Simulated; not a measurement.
ZnS (I-4m2), PBEsol with spin-orbit coupling, rigid bands: Condition of this run: biaxial stress xx = yy = 2 GPa (compression positive) (the target of the relaxation). band gap 2.07 eV, N_c = 1.92e18 cm⁻³ and N_v = 2.37e19 cm⁻³ at 300 K, conductivity masses along z (a = (0.00, 2.62, 2.74) Å; b = (2.62, 0.00, 2.74) Å; c = (2.62, 2.62, 0.00) Å) of 0.182 mₑ (electrons) and 0.769 mₑ (holes). Take k_BT = 0.02585 eV.

Problem. A film of it is 5 nm thick, with its normal along the direction named. Estimate the confinement energies in an infinite well.

Solution. ħ²π²/(2m t²) = 0.376 eV·nm²/(m/mₑ × t²) gives 82.6 meV for electrons and 19.6 meV for holes, so the gap would widen to about 2.17 eV. Finite barriers and nonparabolic bands lower this, and with several valleys or bands the heaviest mass along the normal sets the lowest level, not this average.

Problem. Find the intrinsic carrier density and the intrinsic Fermi level.

Solution. n_i = √(N_c N_v) exp(−E_g/2k_BT) = 6.75e18 × exp(−40.04) = 2.8e1 cm⁻³. The level lies (k_BT/2) ln(N_v/N_c) = 32 meV from mid-gap (positive towards the conduction band). Each 0.1 eV added to the gap lowers n_i by a factor of 6.9.

Problem. What thermal injection velocity √(2k_BT/πm) limits a ballistic channel along the direction named?

Solution. 1.26e7 cm/s for electrons and 6.14e6 cm/s for holes, a ratio of √(m_h/m_e) = 2.06, for dilute carriers.

Rigid, parabolic bands with the computed gap; masses take one relaxation time for all states.
